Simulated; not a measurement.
Starting structure for a constructed model of the (111) surface of fcc Au, p(2x2) layer of Se, one a cell, on the site that continues the host's stacking (bottom of the slab: a bare face, its two planes held).

```yaml
crystal:
  lattice:
    - [5.87918, 0.00000, 0.00000]
    - [-2.93959, 5.09152, 0.00000]
    - [0.00000, 0.00000, 30.50000]
  atoms:
    - { symbol: Au, position: [0.16667, 0.83333, 0.26926] }
    - { symbol: Au, position: [0.16667, 0.33333, 0.26926] }
    - { symbol: Au, position: [0.66667, 0.83333, 0.26926] }
    - { symbol: Au, position: [0.66667, 0.33333, 0.26926] }
    - { symbol: Au, position: [0.33333, 0.66667, 0.34796] }
    - { symbol: Au, position: [0.33333, 0.16667, 0.34796] }
    - { symbol: Au, position: [0.83333, 0.66667, 0.34796] }
    - { symbol: Au, position: [0.83333, 0.16667, 0.34796] }
    - { symbol: Au, position: [0.50000, 0.50000, 0.42665] }
    - { symbol: Au, position: [0.50000, 0.00000, 0.42665] }
    - { symbol: Au, position: [0.00000, 0.50000, 0.42665] }
    - { symbol: Au, position: [0.00000, 0.00000, 0.42665] }
    - { symbol: Au, position: [0.66667, 0.33333, 0.50534] }
    - { symbol: Au, position: [0.66667, 0.83333, 0.50534] }
    - { symbol: Au, position: [0.16667, 0.33333, 0.50534] }
    - { symbol: Au, position: [0.16667, 0.83333, 0.50534] }
    - { symbol: Au, position: [0.83333, 0.16667, 0.58404] }
    - { symbol: Au, position: [0.83333, 0.66667, 0.58404] }
    - { symbol: Au, position: [0.33333, 0.16667, 0.58404] }
    - { symbol: Au, position: [0.33333, 0.66667, 0.58404] }
    - { symbol: Au, position: [0.00000, 0.00000, 0.66273] }
    - { symbol: Au, position: [0.00000, 0.50000, 0.66273] }
    - { symbol: Au, position: [0.50000, 0.00000, 0.66273] }
    - { symbol: Au, position: [0.50000, 0.50000, 0.66273] }
    - { symbol: Se, position: [0.16667, 0.83333, 0.73074] }
```

Level of theory: PBE (plane waves to 420 eV, PAW).

Model: 25-atom slab, 14.1 Å thick at the start, 8x8x1 mesh, Fermi-Dirac 0.1 eV, dipole correction, 8 atoms held, the rest relaxed; held to the start's symmetry, so lower structures may exist; no spin, no spin-orbit, no U. Held atoms (counted from 1): 1, 2, 3, 4, 5, 6, 7, 8.

### Question
Which atoms move most when this structure relaxes, how far, and what energy is gained?

### Answer
the energy falls by 0.31 eV. It is one candidate, not shown to be the stable structure of the face. Moves over a fifth of the largest (Å, atoms counted from 1):

```tsv
atom	Δx	Δy	Δz
Se25	0.00	0.00	-0.23
Au24	0.00	0.00	-0.18
Au17	0.00	0.00	0.09
Au21	-0.06	0.04	0.06
Au22	0.00	-0.07	0.06
Au23	0.06	0.04	0.06
Au18	0.02	0.01	-0.06
Au19	0.00	-0.02	-0.06
Au20	-0.02	0.01	-0.06
```

Path of the relaxation:

```csv
step,E − E_final (eV),largest force component (eV/Å)
1,0.309,1.391
2,0.026,0.277
3,0.002,0.125
4,0.000,0.027
5,0.000,0.001
```
